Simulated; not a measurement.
**Response to strain in Ru**

Consider Ru in the hcp (Mg type) structure (space group P6_3/mmc, No. 194; a = 2.704 Å, c = 4.263 Å; relaxed with 0.1 eV smearing). Axes: x lies along a and z along c of the hexagonal cell.

Strains are applied to the cell and any free atomic positions relax; under biaxial strain the out-of-plane vector relaxes too.

Computed with r2SCAN/PAW, no spin-orbit coupling.

Candidates:
(a) biaxial strain +3.00 %, plane normal [001], relaxed out of plane
(b) biaxial strain +1.00 %, plane normal [001], relaxed out of plane
(c) biaxial strain +2.00 %, plane normal [001], relaxed out of plane

Notes on the quantities. in-plane stress: mean in-plane stress (compression positive).

Problem. Order them by in-plane stress, lowest first.

Solution. (a) biaxial strain +3.00 %, plane normal [001], relaxed out of plane (-17.4 GPa), (c) biaxial strain +2.00 %, plane normal [001], relaxed out of plane (-12.4 GPa), (b) biaxial strain +1.00 %, plane normal [001], relaxed out of plane (-6.6 GPa)

Stability against distortions was not tested. The final runs are not spin-polarised.
